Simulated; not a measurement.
Start of a relaxation of (MgO)12/(ZnO)4 rock salt (110) superlattice on ZnO (ZnO held in this type, which need not be the stable form):

```xyz
32
Lattice="3.0618 0.0000 0.0000 0.0000 4.3300 0.0000 0.0000 0.0000 23.9172" Properties=species:S:1:pos:R:3 pbc="T T T"
Mg     0.0000     0.0000     0.0000
O      0.0000     2.1650     0.0000
Mg     1.5309     2.1650     1.4828
O      1.5309     0.0000     1.4828
Mg     0.0000     0.0000     2.9656
O      0.0000     2.1650     2.9656
Mg     1.5309     2.1650     4.4484
O      1.5309     0.0000     4.4484
Mg     0.0000     0.0000     5.9312
O      0.0000     2.1650     5.9312
Mg     1.5309     2.1650     7.4140
O      1.5309     0.0000     7.4140
Mg     0.0000     0.0000     8.8968
O      0.0000     2.1650     8.8968
Mg     1.5309     2.1650    10.3796
O      1.5309     0.0000    10.3796
Mg     0.0000     0.0000    11.8624
O      0.0000     2.1650    11.8624
Mg     1.5309     2.1650    13.3452
O      1.5309     0.0000    13.3452
Mg     0.0000     0.0000    14.8280
O      0.0000     2.1650    14.8280
Mg     1.5309     2.1650    16.3108
O      1.5309     0.0000    16.3108
Zn     0.0000     0.0000    17.8177
O      0.0000     2.1650    17.8177
Zn     1.5309     2.1650    19.3486
O      1.5309     0.0000    19.3486
Zn     0.0000     0.0000    20.8794
O      0.0000     2.1650    20.8794
Zn     1.5309     2.1650    22.4103
O      1.5309     0.0000    22.4103
```

Computed with PBE (plane waves to 420 eV, PAW). No spin–orbit coupling. Its k-point mesh 8×6×1, Fermi–Dirac width 0.01 eV.

Held fixed: cell quantities a, b, angles; free forces relaxed under 0.02 eV/Å.

Problem. What does it relax into, and how much energy is released?

Solution. The energy falls by 0.032 eV, and the end has space group Pmmn, which the start had and the run cannot lower.

```xyz
32
Lattice="3.0618 0.0000 0.0000 0.0000 4.3300 0.0000 0.0000 0.0000 24.0274" Properties=species:S:1:pos:R:3 pbc="T T T"
Mg     0.0000     0.0000    -0.0342
O      0.0000     2.1650     0.0050
Mg     1.5309     2.1650     1.4744
O      1.5309     0.0000     1.4671
Mg     0.0000     0.0000     2.9619
O      0.0000     2.1650     2.9663
Mg     1.5309     2.1650     4.4593
O      1.5309     0.0000     4.4573
Mg     0.0000     0.0000     5.9515
O      0.0000     2.1650     5.9527
Mg     1.5309     2.1650     7.4465
O      1.5309     0.0000     7.4457
Mg     0.0000     0.0000     8.9395
O      0.0000     2.1650     8.9403
Mg     1.5309     2.1650    10.4345
O      1.5309     0.0000    10.4333
Mg     0.0000     0.0000    11.9266
O      0.0000     2.1650    11.9286
Mg     1.5309     2.1650    13.4241
O      1.5309     0.0000    13.4197
Mg     0.0000     0.0000    14.9115
O      0.0000     2.1650    14.9189
Mg     1.5309     2.1650    16.4202
O      1.5309     0.0000    16.3810
Zn     0.0000     0.0000    17.9172
O      0.0000     2.1650    17.8956
Zn     1.5309     2.1650    19.4361
O      1.5309     0.0000    19.4450
Zn     0.0000     0.0000    20.9773
O      0.0000     2.1650    20.9683
Zn     1.5309     2.1650    22.4962
O      1.5309     0.0000    22.5178
```
